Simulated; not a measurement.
## YN (model structure, started from the GeS type, Fm-3m, No. 225, 8 atoms in the cell)

Calculation: r²SCAN+rVV10 (plane waves, PAW).

Run with plane-wave cutoff 560 eV, 4×10×10 k mesh (along the axes of the cell as run), Fermi–Dirac smearing 0.01 eV, scalar-relativistic PAW data made under PBE.

Cell (relaxed at this level):

```cif
data_N4Y4
_chemical_formula_sum 'Y4 N4'
_space_group_name_H-M_alt 'P 1'
_space_group_IT_number 1
_cell_length_a 9.76844
_cell_length_b 3.45374
_cell_length_c 3.45374
_cell_angle_alpha 90.000
_cell_angle_beta 90.000
_cell_angle_gamma 90.000
loop_
_space_group_symop_operation_xyz
  'x, y, z'
loop_
_atom_site_label
_atom_site_type_symbol
_atom_site_fract_x
_atom_site_fract_y
_atom_site_fract_z
_atom_site_occupancy
Y1 Y 0.12500 0.25000 0.25000 1
Y2 Y 0.37500 0.75000 0.75000 1
Y3 Y 0.87500 0.75000 0.75000 1
Y4 Y 0.62500 0.25000 0.25000 1
N1 N 0.87500 0.25000 0.25000 1
N2 N 0.62500 0.75000 0.75000 1
N3 N 0.12500 0.75000 0.75000 1
N4 N 0.37500 0.25000 0.25000 1
```

| Quantity | Value |
|---|---|
| band gap | 0.54 eV (on the SCF k mesh) |

Spin–orbit coupling is not included.

Static lattice: no zero-point or thermal effects.

It cost very roughly 22 core-minutes of CPU time.

A model structure was made by putting elements into a prototype or built by hand; here it ended with the formula and space group of a phase in our tables.

The program is a code for electronic structure.
